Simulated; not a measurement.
Consider a (0001) superlattice of 4 layers of AlN and 4 of GaN (both in the wurtzite type), in-plane lattice that of GaN; the cell holds Al4N8Ga4. Offsets are the edge of GaN less that of AlN.

Levels used, each named beside its values: PBE (plane waves to 420 eV, PAW); HSE06 (plane waves to 420 eV, PAW). Geometries and values that name no level are of the first. Spin–orbit coupling is left out; PBE gaps are too small against experiment. Its k-point mesh 9×9×1, Fermi–Dirac width 0.01 eV. HSE06 ran on meshes of its own (9×9×4); its edges and gaps are taken over the mesh and over extra points off it, mostly where PBE has its edges.

Task: Predict its period, gap and band alignment.

Result: 
- period: 20.39 Å
- in-plane lattice vector: 3.218 Å
- strain of bulk AlN held on this lattice, in plane and along the normal: +2.81 %, then -1.69 %
- PBE gap of the superlattice over the mesh and listed points off it: 2.22 eV
- slope of the mean potential energy in AlN: +5.4 MV/cm × e
- slope of the mean potential energy in GaN: -4.2 MV/cm × e
- valence offset, GaN less AlN (PBE): +0.21 eV
- conduction offset, GaN less AlN (PBE): -1.56 eV
- alignment (PBE): type I (straddling)
- valence offset, GaN less AlN (HSE06 edges on the PBE line-up): +0.30 eV
- conduction offset, GaN less AlN (HSE06 edges on the PBE line-up): -1.56 eV
- alignment (HSE06 edges on the PBE line-up): type I (straddling)
